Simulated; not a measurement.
Starting geometry of a relaxation of a model of amorphous Si24O51Al2, as a machine-learned potential (CHGNet) left it. It is a model cell: composition and starting density were chosen by hand, and all elements were melted together.

```
Al2O51Si24
1.0
   10.45876     0.00000     0.00000
    0.00000    10.45876     0.00000
    0.00000     0.00000    10.45876
Si O Al
24 51 2
Direct
  0.30758   0.56725   0.89533
  0.84202   0.76063   0.46554
  0.97105   0.96763   0.38147
  0.93841   0.77525   0.84170
  0.32220   0.94388   0.04353
  0.40052   0.18715   0.19003
  0.30123   0.79570   0.28466
  0.85602   0.12893   0.08248
  0.08260   0.55728   0.73579
  0.42949   0.42239   0.02005
  0.41480   0.83182   0.79861
  0.25006   0.05728   0.39783
  0.67346   0.45254   0.71214
  0.06357   0.60911   0.33976
  0.72702   0.38101   0.98697
  0.68302   0.74401   0.72346
  0.87517   0.21740   0.35344
  0.89682   0.62080   0.08640
  0.81068   0.86084   0.20513
  0.58689   0.30161   0.35792
  0.28110   0.07962   0.69541
  0.43585   0.29618   0.61432
  0.07758   0.03674   0.89004
  0.25287   0.50081   0.52156
  0.35784   0.68737   0.81163
  0.77815   0.99396   0.12419
  0.30059   0.17418   0.30859
  0.74133   0.73936   0.57903
  0.96633   0.30126   0.44396
  0.26687   0.83661   0.13964
  0.19268   0.00520   0.98719
  0.76630   0.44625   0.58973
  0.29801   0.36085   0.57415
  0.40265   0.17827   0.71377
  0.35856   0.56445   0.04789
  0.75351   0.23503   0.03355
  0.93203   0.63020   0.43263
  0.15016   0.11682   0.77542
  0.40371   0.05616   0.11036
  0.37849   0.42634   0.86926
  0.58353   0.42289   0.03321
  0.82823   0.48795   0.04255
  0.85622   0.07056   0.40521
  0.78668   0.80689   0.82201
  0.10106   0.04335   0.36421
  0.36169   0.30975   0.10193
  0.42578   0.88508   0.94393
  0.32387   0.92198   0.37471
  0.01346   0.42784   0.68962
  0.75152   0.81857   0.34766
  0.96983   0.70026   0.97451
  0.43681   0.72013   0.27654
  0.95409   0.86583   0.49913
  0.19124   0.59179   0.63039
  0.00194   0.58543   0.19799
  0.55290   0.82872   0.72734
  0.37967   0.57534   0.48032
  0.78801   0.72707   0.12804
  0.17227   0.72132   0.33829
  0.32132   0.93065   0.72253
  0.51272   0.24942   0.48553
  0.96047   0.88624   0.24572
  0.54434   0.20691   0.24236
  0.55807   0.44991   0.32128
  0.92549   0.19720   0.20551
  0.98146   0.67639   0.72990
  0.53426   0.39632   0.67771
  0.73948   0.28935   0.36292
  0.15446   0.54914   0.87475
  0.96247   0.10706   0.96957
  0.25008   0.09266   0.54590
  0.01804   0.90680   0.82931
  0.14057   0.48890   0.40733
  0.73568   0.37458   0.83220
  0.65118   0.59841   0.76492
  0.92228   0.41330   0.55412
  0.48020   0.58614   0.35560
```

Computed with PBE, scalar-relativistic without spin-orbit coupling (plane waves to 420 eV, PAW). Sampling: the zone centre alone; Fermi-Dirac width 0.02 eV; no spin polarisation. The cell may change its volume, not its shape.

Neighbours within Si-Si 2.60 Å, Si-O 1.90 Å, Si-Al 2.55 Å, O-O 1.58 Å, O-Al 2.24 Å, Al-Al 2.66 Å count as bonded. Two cations that share two anions don't count as bonded, nor two that share one unless they lie closer than Si-Si 2.38 Å, Si-Al 2.48 Å, Al-Al 2.59 Å.

**Question.** What does the relaxation do?

**Answer.** The energy falls by 5 meV/atom in 11 steps, and the largest force component goes from 0.42 to 0.017 eV/Å. The run converged. The volume changes by +4.0 %, to 1189.4 Å³ (the energy change holds a step of up to some meV/atom where a fresh plane-wave basis is taken at the new cell). Stress components of up to 1.2 GPa stay. Mean coordination at one set of cut-offs (metal atoms count anions alone where O, N, F or Cl are present): Si 4.00 to 4.00, O 2.00 to 2.00, Al 3.00 to 3.00.

**Question.** How do the atoms move (Å, apart from the cell's own change and a common shift)?

**Answer.** 
```csv
atom,dx,dy,dz
O72,0.05,-0.14,0.39
O51,-0.14,-0.32,-0.08
O42,-0.19,-0.05,0.20
O38,-0.06,-0.25,-0.11
O31,0.16,0.19,-0.03
O41,-0.09,-0.19,-0.03
O59,-0.05,0.00,-0.20
O45,-0.05,0.10,0.17
O48,-0.12,-0.01,-0.16
O71,0.17,-0.10,-0.05
Al77,-0.13,-0.01,-0.14
Al76,-0.04,-0.11,0.12
O66,0.13,0.09,-0.02
Si7,-0.07,0.00,-0.15
O30,0.02,0.02,-0.15
O37,0.03,0.14,-0.06
O62,0.04,0.10,0.10
O58,0.13,0.05,0.06
O63,-0.10,0.10,0.04
O25,0.09,0.02,0.11
O32,-0.03,-0.12,0.07
O46,-0.07,-0.10,-0.07
Si10,-0.07,-0.11,-0.05
O34,-0.12,0.05,-0.01
O52,-0.09,0.00,-0.10
O53,-0.06,0.10,0.06
Si3,-0.03,0.09,0.09
O39,0.09,-0.04,0.08
Si18,-0.07,-0.10,0.06
O61,-0.06,0.11,0.01
Si9,0.09,0.08,-0.05
O49,0.06,0.11,-0.04
O67,0.01,-0.08,0.10
O47,0.07,0.09,-0.03
Si4,0.02,-0.10,0.06
O44,0.07,-0.07,-0.06
O69,0.07,0.06,-0.07
O35,0.00,-0.11,0.00
Si5,0.08,0.07,-0.03
O29,-0.08,0.07,-0.03
O54,0.08,0.07,-0.02
O60,0.11,-0.02,0.00
O70,0.10,0.01,0.05
Si19,0.09,0.04,0.03
O74,0.01,0.07,0.08
O55,-0.04,-0.09,0.01
Si23,0.06,-0.05,0.07
O26,0.10,-0.01,-0.01
Si20,-0.06,0.08,0.02
Si17,-0.08,0.05,-0.01
O73,0.00,0.09,0.01
O43,-0.02,0.08,0.04
Si15,-0.05,-0.06,0.05
Si11,0.08,0.01,0.03
O56,0.07,-0.04,0.04
O33,0.00,0.09,0.01
O27,-0.06,-0.04,-0.04
O68,-0.08,0.01,-0.02
O36,0.04,-0.05,-0.05
Si21,0.01,-0.07,-0.04
O75,0.00,-0.02,-0.08
O50,0.04,0.07,0.00
O65,-0.06,0.03,0.02
Si16,0.05,-0.04,-0.04
Si2,0.02,0.07,-0.01
O57,0.00,0.02,-0.07
Si24,0.02,0.06,-0.03
Si22,-0.05,0.04,0.03
O64,-0.01,0.06,-0.03
Si13,-0.02,-0.03,0.05
Si14,-0.02,0.03,-0.04
O28,0.02,-0.03,-0.04
Si12,-0.03,-0.02,-0.03
Si8,0.05,0.00,0.00
Si1,0.05,0.00,0.01
Si6,-0.03,-0.02,0.01
O40,-0.03,-0.01,-0.03
```
